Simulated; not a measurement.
**Rutile NiF2**

All values below come from PBE (unnamed code hard PAW).

Run with plane-wave cutoff 1050 eV, 8×8×12 k mesh (along the axes of the cell as run), Fermi–Dirac smearing 0.05 eV, ferromagnetic start, spin-polarised with parallel moments.

Cell: relaxed at this level.

For rutile NiF2, the equilibrium volume per atom is 11.57 Å³/atom and the lattice parameter a comes out as 4.715 Å. The lattice parameter c comes out as 3.122 Å. The band gap is 0.81 eV (on the SCF k mesh).

Note: the magnetic order was assumed, not searched for or taken from measurement.

Static lattice: no zero-point or thermal effects.

The result took around 7 core-minutes (rough).
